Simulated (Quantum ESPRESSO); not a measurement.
A self-consistent single point of a (100) slab of CsBr (cut from a parent of space group no. 221; 6 atoms in the cell) with Quantum ESPRESSO.

Method: PBE, PseudoDojo standard norm-conserving (PBE) pseudopotentials (plane waves; Quantum ESPRESSO).

```xyz
6
Lattice="4.3256 0.0000 0.0000 0.0000 4.3256 0.0000 0.0000 0.0000 24.8141" Properties=species:S:1:pos:R:3 pbc="T T T"
Cs     0.0920     0.0378     9.2006
Cs    -0.0524    -0.0827    13.5469
Cs     0.0114     0.0056    17.8257
Br     2.0541     2.1820     6.9714
Br     2.2586     2.1795    11.3343
Br     2.1247     2.1663    15.5633
```

Reference input (self-consistent single point, DFT, PBE, plane waves, PseudoDojo standard norm-conserving (PBE) pseudopotentials): ecutwfc = 50 Ry; occupations = smearing; smearing = gauss; degauss = 0.019992 Ry; potentials = {Cs: Cs.upf, Br: Br.upf}; K_POINTS = automatic 3 3 1 0 0 0; conv_thr = 1e-09 Ry; mixing_beta = 0.3. This run's input differs from it in these lines:

```diff
@@ -15,3 +15,3 @@
    smearing = 'gauss'
-   degauss = 0.019992
+   degauss = 0.000146997
 /
```

The program printed (abridged):

```
     Self-consistent Calculation

     iteration #  1     ecut=    50.00 Ry     beta= 0.30

     negative rho (up, down):  1.000E-04 0.000E+00

     total energy              =    -235.13447830 Ry
     estimated scf accuracy    <       0.66730871 Ry

     iteration #  2     ecut=    50.00 Ry     beta= 0.30

     negative rho (up, down):  5.815E-05 0.000E+00

     total energy              =    -233.19634037 Ry
     estimated scf accuracy    <      43.40950849 Ry

     iteration #  3     ecut=    50.00 Ry     beta= 0.30

     negative rho (up, down):  2.346E-05 0.000E+00

     total energy              =    -235.34831488 Ry
     estimated scf accuracy    <       0.47903126 Ry

   [... 95 blocks of this kind left out ...]

     iteration # 99     ecut=    50.00 Ry     beta= 0.30

     total energy              =    -235.24290672 Ry
     estimated scf accuracy    <       1.20423271 Ry

     iteration #100     ecut=    50.00 Ry     beta= 0.30

     total energy              =    -235.26529246 Ry
     estimated scf accuracy    <       0.02447722 Ry
     End of self-consistent calculation

     convergence NOT achieved after 100 iterations: stopping

   JOB DONE.
```

The run ended unconverged after 100 iterations.  The full log also holds: “c_bands:  1 eigenvalues not converged”.

The starting cell comes from a database of computed structures (which also holds hypothetical and non-ambient phases and stackings), without a prior relaxation at this level. The slab is cut from that crystal, and its faces are unrelaxed. Its atoms were displaced at random. The two faces of this cut differ, and no dipole correction was used.

Cost on one core of a shared machine: roughly 4 min.
